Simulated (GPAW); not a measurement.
**How far to go with the plane-wave cutoff: ZnS (P3m1, 4 atoms in the cell)**

```
ZnS
1.0
    1.90045    -3.29168     0.00000
    1.90045     3.29168     0.00000
    0.00000     0.00000     6.22870
Zn S
2 2
Direct
  0.66667   0.33333   0.50803
  0.33333   0.66667   0.00000
  0.66667   0.33333   0.87500
  0.33333   0.66667   0.37500
```

Method: PBEsol, GPAW PAW datasets PBEsol (made by gpaw-setup) (plane waves; GPAW 25.7.0).

Base settings: mode = pw; ecut = 800 eV; xc = PBEsol; kpts = 3 3 2; mesh shift (steps) = 0 0 0; occupations.name = fermi-dirac; occupations.width = 0.02 eV; nbands = -8; convergence.forces = 0.001 eV/Å; convergence.bands = -6.

The second cell is the first with its lattice scaled by 0.98.

The mesh stays at the base's, so the ladder's end is converged at best in this setting alone.

Only quantities that move along the ladder and can be compared are tabulated; the gap is left out on so coarse a mesh.

The count of work is k-points × plane waves × bands × iterations; it is no time. Core times come from one kind of shared machine, to one figure; runs under 30 s give none.

The starting cell has typed, rounded lattice constants, without a prior relaxation at this level. Its lattice was rescaled by up to half a per cent. One atom was moved a little off its site on purpose.

```csv
ecut,free energy less the last step's (meV/atom),energy of the compressed cell less the first (meV/atom),pressure (GPa),count of work / last,core time / last (rough)
280 eV,153.90,15.00,-2.44,0.053,–
320 eV,99.80,14.27,-2.60,0.069,–
360 eV,55.76,14.72,-2.01,0.063,–
400 eV,29.04,16.29,-1.33,0.092,–
440 eV,15.44,16.03,-0.86,0.14,–
480 eV,8.70,16.07,-0.56,0.17,–
560 eV,4.12,16.01,-0.35,0.15,–
640 eV,2.60,16.05,-0.32,0.20,–
720 eV,1.71,16.02,-0.31,0.21,–
800 eV,1.05,16.02,-0.31,0.26,–
880 eV,0.62,16.03,-0.28,0.28,0.4
960 eV,0.35,16.02,-0.28,0.34,0.5
1080 eV,0.14,16.03,-0.27,0.48,0.6
1200 eV,0.05,16.02,-0.27,0.61,0.5
1400 eV,0.01,16.02,-0.26,0.59,0.9
1600 eV,0.00,16.02,-0.27,0.80,0.7
1920 eV,0.00,16.02,-0.27,1.0,1
```

Coarsest ecut that holds the free energy within 5 meV/atom of the last step, with all finer ones: 560 eV, at 0.15 of the last step's count of work; the step before is off by 8.7 meV/atom.

Coarsest ecut that holds the pressure within 0.1 GPa of the last step, with all finer ones: 560 eV, at 0.15 of the last step's count of work; the step before is off by 0.29 GPa.

Coarsest ecut that holds the energy of the compressed cell less the first within 0.5 meV/atom of the last step, with all finer ones: 400 eV, at 0.092 of the last step's count of work; the step before is off by 1.3 meV/atom.

The energy difference between the two cells stays within 1 meV/atom of the last step's from 400 eV on, the total only from 880 eV on: much of the error is common to both cells and cancels.

At the lowest cutoff the pressure lies 2.2 GPa under the last step's, the usual sign of Pulay stress in an incomplete plane-wave basis.
